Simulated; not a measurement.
**3 layers of PtTe2, started at antiparallel, shifted by (1/3,2/3) (PtTe2 octahedral (1T); facing atoms over hollows or bridges)**

Method: PBE+D3(BJ) (plane waves to 420 eV, PAW). Spin–orbit coupling is left out; with elements this heavy it can move edges by tenths of an eV. Its k-point mesh 12×12×1, Fermi–Dirac width 0.05 eV. A dipole correction is on.

gap between facing atomic planes: 2.70, 2.71 Å
step of the vacuum level across the stack (top less bottom): -0.03 eV
work functions of the lower and upper faces: 4.30 and 4.26 eV

```yaml
crystal:
  lattice:
    - [3.97348, 0.00000, 0.00000]
    - [-1.98674, 3.44113, 0.00000]
    - [0.00000, 0.00000, 32.54000]
  atoms:
    - { symbol: Te, position: [0.66667, 0.33333, 0.28733] }
    - { symbol: Pt, position: [0.00000, 0.00000, 0.33086] }
    - { symbol: Te, position: [0.33333, 0.66667, 0.37362] }
    - { symbol: Te, position: [0.66667, 0.33333, 0.45650] }
    - { symbol: Pt, position: [0.33333, 0.66667, 0.49996] }
    - { symbol: Te, position: [0.00000, 0.00000, 0.54294] }
    - { symbol: Te, position: [0.66667, 0.33333, 0.62627] }
    - { symbol: Pt, position: [0.00000, 0.00000, 0.66944] }
    - { symbol: Te, position: [0.33333, 0.66667, 0.71308] }
```
